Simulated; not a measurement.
Starting structure for NH2 on the 1x1 (111) surface of fcc Au (the real clean face reconstructs), one in a 2x2 cell, started at the site 'bridge Au-Au (span 2.9 Å)'.

```xyz
19
Lattice="5.8792 0.0000 0.0000 -2.9396 5.0915 0.0000 0.0000 0.0000 26.5000" Properties=species:S:1:pos:R:3 pbc="T T T"
Au     0.0000     1.6972     9.6496
Au    -1.4698     4.2429     9.6496
Au     2.9396     1.6972     9.6496
Au     1.4698     4.2429     9.6496
Au     1.4698     0.8486    12.0651
Au     0.0000     3.3943    12.0651
Au     4.4094     0.8486    12.0651
Au     2.9396     3.3943    12.0651
Au     0.0000     0.0000    14.4349
Au    -1.4698     2.5458    14.4349
Au     2.9396     0.0000    14.4349
Au     1.4698     2.5458    14.4349
Au     0.0000     1.6972    16.8504
Au    -1.4698     4.2429    16.8504
Au     2.9396     1.6972    16.8504
Au     1.4698     4.2429    16.8504
N      0.7349     0.4243    18.3503
H      1.5549     0.4243    18.9304
H     -0.0851     0.4243    18.9304
```

Level of theory: PBE (plane waves to 420 eV, PAW).

Model: 19-atom slab, 7.2 Å thick at the start under the adsorbate (thin: gaps and levels are the slab's own), 6x6x1 mesh, Fermi-Dirac 0.1 eV, dipole correction, 8 atoms held, the rest relaxed; no symmetry held; spin-polarised, no spin-orbit, no U, no dispersion correction. Held atoms (counted from 1): 1, 2, 3, 4, 5, 6, 7, 8.

Problem. Which atoms move most when this structure relaxes, how far, and what energy is gained?

Solution. the energy falls by 0.66 eV. The run ends with a moment of 0.0 μB a cell. At the end it is bonded to 2 Au. In PBE it is, or lies within 0.03 eV of, the lowest of the starts that converged. Moves over a fifth of the largest (Å, atoms counted from 1):

```csv
atom,Δx,Δy,Δz
H19,-0.07,-0.51,0.29
H18,-0.27,0.32,0.25
Au13,-0.26,-0.08,0.20
Au14,-0.20,-0.18,0.20
N17,-0.18,-0.10,0.26
Au16,-0.25,-0.14,-0.14
Au15,-0.19,-0.11,-0.10
Au10,0.03,0.02,0.16
```

Path of the relaxation:

```csv
step,E − E_final (eV),largest force component (eV/Å)
1,0.659,1.458
2,0.193,0.563
3,0.055,0.201
4,0.003,0.117
5,0.001,0.042
6,0.000,0.009
```
